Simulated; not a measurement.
Ge (diamond structure), {110} plane, cut in the gap of 2.04 Å, slip along 1/2<110>. One fault in a tilted periodic cell of 8 layers (16.293 Å high, held); atoms relax along the normal alone, which with the held height raises the peaks somewhat. Slip vector 4.073 Å long. k-points: Γ-centred 5×7×2 mesh; occupations: Fermi-Dirac, 0.050 eV; spin polarisation not allowed. No spin-orbit coupling.

Question: Give the shape of the fault-energy line (peak, inner minima, steepest slope) at the level the program with PBE.

Answer: 
- highest fault energy on the line: 1310 mJ/m² at 0.50 of the slip
- inner minima (faults that can rest on this line): none on the points computed
- steepest rise (ideal shear stress of rigid slip, from neighbouring points): 11 GPa
- pressure of the held cell at the peak: -0.43 GPa
(fraction of slip, γ (mJ/m²)): (0.000, 0); (0.083, 57); (0.167, 229); (0.250, 512); (0.333, 872); (0.417, 1185); (0.500, 1307); (0.583, 1173); (0.667, 861); (0.750, 505); (0.833, 220); (0.917, 47)
